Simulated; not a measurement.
Starting structure for H on the 1x1 (0001) surface of hexagonal WC (cut with top plane W), one in a 2x1 cell, started at the site 'top W'.

```xyz
15
Lattice="5.8441 0.0000 0.0000 -1.4610 2.5306 0.0000 0.0000 0.0000 28.0000" Properties=species:S:1:pos:R:3 pbc="T T T"
W      0.0000     0.0000     9.7753
W      2.9221     0.0000     9.7753
C      1.4610     0.8435    11.1335
C      4.3831     0.8435    11.1335
W      0.0000     0.0000    12.5749
W      2.9221     0.0000    12.5749
C      1.4610     0.8435    14.0000
C      4.3831     0.8435    14.0000
W      0.0000     0.0000    15.4251
W      2.9221     0.0000    15.4251
C      1.4610     0.8435    16.8665
C      4.3831     0.8435    16.8665
W      0.0000     0.0000    18.2247
W      2.9221     0.0000    18.2247
H      2.9221     0.0000    20.2047
```

Calculation: PBE (plane waves to 420 eV, PAW).

Model: 15-atom slab, 8.4 Å thick at the start under the adsorbate (thin: gaps and levels are the slab's own), 6x12x1 mesh, Fermi-Dirac 0.1 eV, dipole correction, 6 atoms held, the rest relaxed; start symmetry kept, larger cells not searched; no spin, no spin-orbit, no U, no dispersion correction. Held atoms (counted from 1): 1, 2, 3, 4, 5, 6.

Task: Which atoms move most when this structure relaxes, how far, and what energy is gained?

Result: the energy falls by 1.29 eV. At the end it is bonded to 3 W. In PBE it is, or lies within 0.03 eV of, the lowest of the starts that converged. Moves over a fifth of the largest (Å, atoms counted from 1):

```csv
atom,Δx,Δy,Δz
H15,-1.46,-0.84,-0.97
```

Path of the relaxation:

| step | E − E_final (eV) | largest force component (eV/Å) |
|---|---|---|
| 1 | 1.288 | 2.135 |
| 3 | 1.071 | 0.163 |
| 5 | 1.041 | 0.247 |
| 7 | 0.915 | 0.349 |
| 10 | 0.450 | 0.708 |
| 12 | 0.080 | 0.400 |
| 14 | 0.000 | 0.059 |
| 16 | 0.000 | 0.003 |
